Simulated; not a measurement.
```
CELL_PARAMETERS angstrom
      2.81137     1.62314     2.29999
     -2.81137     1.62314     2.29999
      0.00000    -3.24629     2.29999
ATOMIC_POSITIONS crystal
  K  0.98547 0.98547 0.98547
  Nb 0.49398 0.49398 0.49398
  O  0.97133 0.47135 0.47135
  O  0.47135 0.97133 0.47135
  O  0.47135 0.47135 0.97133
```

Relaxed-ion tensors in this frame from the program, LDA functional, plane-wave PAW. Proper piezoelectric stress tensor e (C/m²):

```
 0.00   0.00   0.00   0.00   7.24   4.50
 4.50  -4.50   0.00   7.24   0.00   0.00
 2.72   2.72   3.53   0.00   0.00   0.00
```

Stiffness C (GPa):

```
  258    108   87.3  -29.5    0.0    0.0
  108    258   87.3   29.5    0.0    0.0
 87.3   87.3    258    0.0    0.0    0.0
-29.5   29.5    0.0   39.8    0.0    0.0
  0.0    0.0    0.0    0.0   39.8  -29.5
  0.0    0.0    0.0    0.0  -29.5   74.6
```

The cell is a database entry relaxed within its symmetry; it need not be the phase found at ambient conditions. The polar cell is relaxed at -2 GPa. The structure is held there; whether it is the stable one at that pressure was not tested. K is the large-site (A) cation and Nb the one bonded closest to the anions (B).

Q: Obtain the piezoelectric strain tensor d.

A: d = e S with S = C⁻¹, in pC/N:

```
  0.0    0.0    0.0    0.0    321    187
 92.8  -92.8    0.0    320    0.0    0.0
  5.0    5.0   10.3    0.0    0.0    0.0
```
Away from Γ the polar cell without biaxial strain shows no imaginary mode on a 2×2×2 mesh.
